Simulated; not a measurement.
**Competing hops of Au vacancy in Cu3Au (Pm-3m), neutral cell**

Defect migration in Cu3Au (Pm-3m): Au vacancy, neutral cell. Method: PBE, PAW (plane waves to 420 eV).

Cell of 32 host sites held at the relaxed PBE lattice; a 2×2×2 k-point mesh shifted by half a step; Fermi-Dirac width 0.10 eV, spin-restricted; finite-size errors left in. Static, classical nuclei. Spin-orbit coupling is left out. Forms of the defect that were not tried may lie lower.

Barriers: single points on a 4×4×4 k-point mesh shifted by half a step at the bands' geometries (they differ from the bands' own by up to 0.21 eV, and are uncertain by about as much).

```
Route                                                                                    Start site over the lowest site run (eV)  Hop (Å)  Forward barrier (eV)  Backward barrier (eV)                                 Neighbours at the start                    Neighbours at the saddle                        Saddle order  Forward, on the band's own sampling (eV)
---------------------------------------------------------------------------------------  ----------------------------------------  -------  --------------------  ---------------------  ------------------------------------------------------  ------------------------------------------  ----------------------------------  ----------------------------------------
one Cu neighbour of the other sublattice jumps into the vacancy and becomes an antisite                                      0.33     2.61                  0.50                   0.82  2 Au at 2.67, Au at 2.74; 4 Cu at 2.61, 4 Cu at 2.70 Å  2 Au at 2.83; 4 Cu at 2.42, 2 Cu at 2.91 Å  not checked, on a symmetry element                                      0.37
```

Paths come from CI-NEB runs.  A band can be held on a symmetry element, so unchecked saddle points there may be too high.
